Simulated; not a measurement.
Take BaZrO3 in the cubic perovskite structure (space group Pm-3m, No. 221; a = 4.181 Å) as the base. Axes: x, y, z lie along the cube axes.

Method: plane-wave PAW DFT at the PBEsol level (unnamed code 420 eV), without spin-orbit coupling.

Before the change:

| Item | Value |
|---|---|
| Volume per atom | 14.61 Å³ |

Perturbation: biaxial strain −1.80 %, plane normal [001], relaxed out of plane (Cartesian); in-plane vectors clamped, the third vector and the atoms free.

### Question
What happens to the volume per atom, energy relative to the base and in-plane stress?

### Answer
The volume per atom falls by 0.38 Å³, from 14.61 Å³ to 14.23 Å³; the energy goes up by 11 meV/atom; the mean in-plane stress (compression positive) comes out as +7.2 GPa.

Whether these cells are dynamically stable was not tested.
